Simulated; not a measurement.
Input and output of a self-consistent single point for InN (P6_3mc, 8 atoms in the cell) (unnamed code).

Computed with PBEsol, default PAW files made with PBE (plane waves; the unnamed code).

```yaml
crystal:
  lattice:
    - [3.40062, 0.00000, 0.00000]
    - [-1.70031, 2.94502, 0.00000]
    - [0.00000, 0.00000, 11.13276]
  atoms:
    - { symbol: In, position: [0.00000, 0.00000, 0.00000] }
    - { symbol: In, position: [0.00000, 0.00000, 0.50000] }
    - { symbol: In, position: [0.66667, 0.33333, 0.75018] }
    - { symbol: In, position: [0.33333, 0.66667, 0.25018] }
    - { symbol: N, position: [0.00000, 0.00000, 0.81216] }
    - { symbol: N, position: [0.00000, 0.00000, 0.31216] }
    - { symbol: N, position: [0.66667, 0.33333, 0.56329] }
    - { symbol: N, position: [0.33333, 0.66667, 0.06329] }
```

Reference input (self-consistent single point, DFT, PBE, plane waves, default PAW files): kpoints.mp_grid.grid = 9 9 3; hamiltonian.xc = pbe; hamiltonian.pseudopotentials = {kind: paw} (the program's default PAW files); scf.occupations.method = fermi_dirac; scf.occupations.width = 0.1 eV. This run's input differs from it in these lines:

Unnamed-code input:
```diff
@@ -18,3 +18,3 @@
 hamiltonian:
-  xc: pbe
+  xc: pbesol
   pseudopotentials: { kind: paw }
```

Output, abridged:

```
SCF iter   1: F=—  HF=-23614.892704 eV  |F-HF|=—  |Δ(HF+E_count)|=         —  Δρ=1.43e-2  dr2=2.43e-1  ethr=1.77e-3  ⟨swp⟩=7.1  Hψ=4165  notcnv=0
all-band conjugate gradients solve this SCF's bands
preconditioner: auto → Resta (q_TF=auto, 2.537 Å⁻¹)
SCF iter   2: F=—  HF=-23614.835906 eV  |F-HF|=—  |Δ(HF+E_count)|=   5.68e-2  Δρ=5.34e-3  dr2=3.90e-2  ethr=3.37e-4  ⟨swp⟩=2.0  Hψ=1384  notcnv=0  defer=55
   [... lines left out ...]
SCF iter   6: F=—  HF=-23614.826285 eV  |F-HF|=—  |Δ(HF+E_count)|=   1.68e-6  Δρ=2.04e-5  dr2=4.28e-7  ethr=5.11e-9  ⟨swp⟩=2.7  Hψ=1840  notcnv=0  defer=55
SCF iter   7: F=-23614.826285 eV  HF=-23614.826285 eV  |F-HF|=5.78e-10  |Δ(HF+E_count)|=   4.41e-8  Δρ=2.27e-6  dr2=7.39e-9  ethr=1.39e-10  ⟨swp⟩=10.8  Hψ=4417  notcnv=0
the last iteration of the SCF fills more bands at one k-point than at another …
SCF 1 converged in 7 iterations: F = -23614.826285 eV  dr2 = 7.39e-9
Free energy (F): -23614.826285 eV
Internal energy: -23614.822303 eV  (E = F + TS)
E sigma→0 (E₀):  -23614.824294 eV
Entropy (-TS):   -0.003982 eV (-0.498 meV/atom)
Fermi energy:    11.337140 eV
--- Forces (eV/Å), atoms counted from 1 ---
  atom   1  In    -0.00000000    -0.00000000     0.03800577
  atom   2  In     0.00000000     0.00000000     0.03800577
  atom   3  In    -0.00000000    -0.00000000    -0.01316134
  atom   4  In     0.00000000     0.00000000    -0.01316134
  atom   5  N      0.00000000     0.00000000     0.10097117
  atom   6  N     -0.00000000    -0.00000000     0.10097117
  atom   7  N     -0.00000000     0.00000000    -0.12580872
  atom   8  N      0.00000000    -0.00000000    -0.12580872
--- Stress (GPa, compression-positive) ---
       18.579910      -0.000000       0.000000
       -0.000000      18.579910       0.000000
        0.000000       0.000000      17.532226
  P = ⅓ Tr σ = 18.2307 GPa (182.307 kbar)
  The stress holds the Pulay correction. Without it, at fixed plane waves, as pw.x and ABINIT print it: P = 17.8043 GPa
```

The run converged in 7 iterations. Against the reference run the pressure goes from 24.20 to 18.23 GPa and the largest force stays at 0.126 eV/Å.

The starting cell was generated: these elements placed on a structure prototype, without a prior relaxation; it need not be a known phase or ordering of this composition. Its lattice was rescaled by a random factor within 2.5 % of one. With a pressure of about 18 GPa the cell is away from its equilibrium volume at this level. The unnamed code's pressure includes its estimate of the finite-basis (Pulay) stress. The run gives no clean gap (levels at the Fermi energy touch, overlap or are partly filled at this smearing), which alone does not show that the compound is a metal.
